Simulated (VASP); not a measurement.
# CsCl: energy against strain

CsCl (CsCl type, Pm-3m, 33.785 Å³/atom and stress up to 0.02 GPa in the relaxed cell, cube axes along x, y and z) under a strain ε along a cube axis (axis z), the other axes held. PBEsol in VASP (plane waves, PAW), 480 eV, 8×8×8 Γ-centred mesh, Gaussian smearing 0.05 eV; ions are relaxed, or left where forces stay under 0.02 eV/Å, within the symmetry of each cell.

Here s stands for strain and y for E less E0.

```
strain (%)  E less E0 (meV/atom)
----------  --------------------
-1.50                       0.99
-1.00                       0.45
-0.50                       0.13
0.00                        0.00
0.50                        0.08
1.00                        0.34
1.50                        0.80
3.00                           ?
```

Fit y of the 7 rows that show it with a parabola. Least squares gives y = 0.002 - 0.0600·s + 0.3962·s². Residuals (row less fit): 0.007, -0.008, -0.001, -0.002, 0.009, 0.002, -0.003; standard error 0.007 (degrees of freedom: 4). Twice the quadratic coefficient over the volume, 2 × 0.3962 meV × 10⁴ × 0.1602 / 33.785 Å³, is the elastic constant C11 = 37.6 ± 0.3 GPa (± standard error of the fit, which holds the terms cut off).

**Question.** Estimate the missing y (s = 3.00); what did the run itself give?

**Answer.** y = 0.002 - 0.0600 × 3.0 + 0.3962 × 3.0² = 3.388 meV/atom. The calculation gives 3.27 meV/atom, 0.118 meV/atom below the prediction (3.6 % of the range of y in the table). The row lies outside the fitted rows, so this is an extrapolation. From the scatter of the fitted rows alone, a prediction at this place has a standard error of 0.028 meV/atom, so the miss is 4.2 times that.

A polynomial of degree 3 through the 12 other runs of the series gives 3.26 there, so most of the miss is curvature that the fit leaves out. Rows are the converged runs of the series near zero and its far end, less any whose ions stayed unrelaxed beside relaxed ones; series whose fitted rows scatter by over a few per cent of the range, as at a crossing or softening among them, aren't shown in this form. Most that stay on the fit to the last digits aren't either.
